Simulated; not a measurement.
Start from PtS$_{2}$ in the CdI2 type structure (space group P-3m1, No. 164; a = 3.584 Å, c = 4.657 Å; layered, stacked along the Cartesian z axis). Axes: x lies along a and z along c of the hexagonal cell.

Level of theory: PBE-D3(BJ)/PAW, no spin-orbit coupling.

Before the change:

- Pressure: 0.0 GPa
- Volume per atom: 17.26 Å³

One thing is altered: tensile biaxial strain of 1.50 % in the plane normal to [001], as in epitaxy on a mismatched substrate; the out-of-plane cell vector and the atoms relax.

### Question
Estimate the effect on the pressure and volume per atom.

### Answer
The pressure (mean of the normal stresses, compression positive) goes from zero to -2.4 GPa; the volume per atom goes up by 0.13 Å³, from 17.26 Å³ to 17.39 Å³.

No phonon test of stability was made. All final runs are without spin polarisation.
